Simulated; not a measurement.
## Step by step: formation energy of CuC6 (Amm2) from the elements

We look at the formation energy of CuC6 (Amm2) from the elements. Reaction: Cu (fcc) + 6 C (graphite) → CuC6 (Amm2). A negative value means that the right-hand side lies lower. The value is per atom of the solid.

CuC6 (Amm2), 7 atoms in the cell; this is a structure built by hand that this text hasn't matched to a measured one; spin state with PBE: run without spin. Conventional cell: a = 4.0897 Å, b = 7.4736 Å, c = 4.3273 Å, α = β = γ = 90.00°.

Setting: static, neutral cells (PAW) whose structures rest at the PBE+D3(BJ) level. The program runs with its default PAW set. Other levels take these structures. The lattices are those relaxed with PBE+D3(BJ), so at other levels the solids can be strained, which adds to the spread.

Total energies of the cells in eV, at zero smearing width. They compare only within one column; the weights balance every element.

```csv
cell,atoms,weight,PBE+D3(BJ),PBEsol
CuC6 (Amm2),7,+1,-8129.23648,-8066.17664
Cu (fcc),1,−1,-6625.76761,-6588.77340
C (graphite),4,−3/2,-1004.33912,-986.75221
```

PBE+D3(BJ): (-8129.23648) − (-6625.76761) − 3/2 × (-1004.33912) = 3.040 eV; dividing by 7 atoms gives 0.43 eV/atom.

PBEsol: (-8066.17664) − (-6588.77340) − 3/2 × (-986.75221) = 2.725 eV; dividing by 7 atoms gives 0.39 eV/atom.

What follows from the PBE+D3(BJ) value: A formula unit of CuC6 has 7 atoms, so it forms with 0.4343 × 7 = 3.040 eV, or 293.3 kJ/mol at 96.485 kJ/mol per eV.
